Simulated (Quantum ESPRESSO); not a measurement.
A user runs Quantum ESPRESSO on MoWO6 (Cm, 8 atoms in the cell) and asks whether the run is sound. The aim is a self-consistent single point with DFT, LDA (PZ), plane waves, GBRV 1.5 ultrasoft (LDA) pseudopotentials.

Cell that was meant: a = 5.5394 Å, b = 5.5394 Å, c = 5.6092 Å, α = 120.19°, β = 120.19°, γ = 60.30°.

Part of the input:

```fortran
W    183.8400  w_lda_v1.2.uspp.F.UPF
O     15.9990  o_lda_v1.2.uspp.F.UPF
CELL_PARAMETERS {angstrom}
   4.790000000    -2.780000000     0.000000000
   4.790000000     2.780000000     0.000000000
  -3.260000000     0.000000000     4.560000000
ATOMIC_POSITIONS {crystal}
Mo    0.510480000    0.510480000    0.496460000
W     0.010560000    0.010560000    0.995350000
```

Output (repeated stretches shortened):

```
     Message from routine setup:
     using ibrav=0 with symmetry is DISCOURAGED, use correct ibrav instead
     G-vector sticks info
   [... lines left out ...]
        k(    2) = (   0.1445270   0.0000000   0.5587745), wk =   0.0625000
        k(    3) = (   0.1445270   0.0000000  -0.3521262), wk =   0.0625000
   [... 17 lines left out ...]

     Dense  grid:    79143 G-vectors     FFT dimensions: (  60,  60,  64)

     Smooth grid:    27961 G-vectors     FFT dimensions: (  45,  45,  45)

     Initial potential from superposition of free atoms

     starting charge      63.8989, renormalised to      64.0000

     negative rho (up, down):  5.982E-02 0.000E+00
     Self-consistent Calculation

     iteration #  1     ecut=    40.00 Ry     beta= 0.50

     negative rho (up, down):  5.970E-02 0.000E+00

     total energy              =    -490.93380095 Ry
     estimated scf accuracy    <       3.98497687 Ry

     iteration #  2     ecut=    40.00 Ry     beta= 0.50

     negative rho (up, down):  6.091E-02 0.000E+00

     total energy              =    -490.93054723 Ry
     estimated scf accuracy    <      10.48820647 Ry

     iteration #  3     ecut=    40.00 Ry     beta= 0.50

     negative rho (up, down):  6.117E-02 0.000E+00

     total energy              =    -492.67766089 Ry
     estimated scf accuracy    <       0.30144892 Ry

   [... 11 blocks of this kind left out ...]

     iteration # 15     ecut=    40.00 Ry     beta= 0.50

     negative rho (up, down):  6.166E-02 0.000E+00

     total energy              =    -492.69906846 Ry
     estimated scf accuracy    <          1.3E-09 Ry

     iteration # 16     ecut=    40.00 Ry     beta= 0.50

     negative rho (up, down):  6.166E-02 0.000E+00
     End of self-consistent calculation

     the Fermi energy is     5.3116 ev

!    total energy              =    -492.69906846 Ry
     estimated scf accuracy    <          6.6E-11 Ry
     smearing contrib. (-TS)   =      -0.00000000 Ry
     internal energy E=F+TS    =    -492.69906846 Ry

     convergence has been achieved in  16 iterations

     negative rho (up, down):  6.166E-02 0.000E+00

     Forces acting on atoms (cartesian axes, Ry/au):

     atom    1 type  1   force =    -0.01029532    0.00000000    0.05335605
     atom    2 type  2   force =    -0.00782104    0.00000000    0.05884451
     atom    3 type  3   force =     0.02154981    0.05517864   -0.02344055
     atom    4 type  3   force =     0.02154981   -0.05517864   -0.02344055
   [... lines left out ...]
     Total force =     0.150170     Total SCF correction =     0.000020
   [... lines left out ...]

     negative rho (up, down):  6.166E-02 0.000E+00
          total   stress  (Ry/bohr**3)                   (kbar)     P=     -203.50
  -0.00141276   0.00000000  -0.00000425         -207.82        0.00       -0.63
   0.00000000  -0.00143410   0.00000000            0.00     -210.96        0.00
  -0.00000425   0.00000000  -0.00130327           -0.63        0.00     -191.72

   JOB DONE.
```

Q: Is this run sound? If not, what is wrong?

A: The run is not sound. The fault is that the lattice vectors were typed to 2 decimals, so the run describes a slightly different cell from the one that was meant. The symmetry survives the rounding here: both cells give 2 symmetry operations and 20 k-points. The small shifts in energy, forces and stress come from the changed cell itself. To fix it, type the lattice vectors with more decimals. The run converged in 16 iterations without an error; against the sound input the free energy falls by 2.9 meV/atom, the pressure goes from -20.56 to -20.35 GPa, the largest force goes from 1.668 to 1.638 eV/Å and the gap on the mesh hardly changes (1.320 to 1.322 eV).

The sound input it was made from differs as follows (other fixes are possible):
```diff
-   4.790000000    -2.780000000     0.000000000
-   4.790000000     2.780000000     0.000000000
-  -3.260000000     0.000000000     4.560000000
+   4.789883000    -2.782388000     0.000000000
+   4.789883000     2.782388000     0.000000000
+  -3.262036000     0.000000000     4.563142000
```

With that input, the run converged in 17 iterations: free energy E − TS -6703.4895 eV; top of the valence band (on the code's own zero) 4.18 eV; gap on the k-point mesh 1.32 eV; pressure -20.56 GPa; largest force (vector length) 1.668 eV/Å (DFT, LDA (PZ), plane waves, GBRV 1.5 ultrasoft (LDA) pseudopotentials).

On the sound input: the starting cell comes from a database of computed structures (which also holds hypothetical and non-ambient phases and stackings), without a prior relaxation at this level. Its lattice was rescaled by a random factor within 2.5 % of one. Spin-orbit coupling is off. With a pressure of about -21 GPa the cell is away from its equilibrium volume at this level. Forces in this geometry exceed 1 eV/Å. The shifted mesh does not hold Γ, so a gap read on it misses any band edge there.
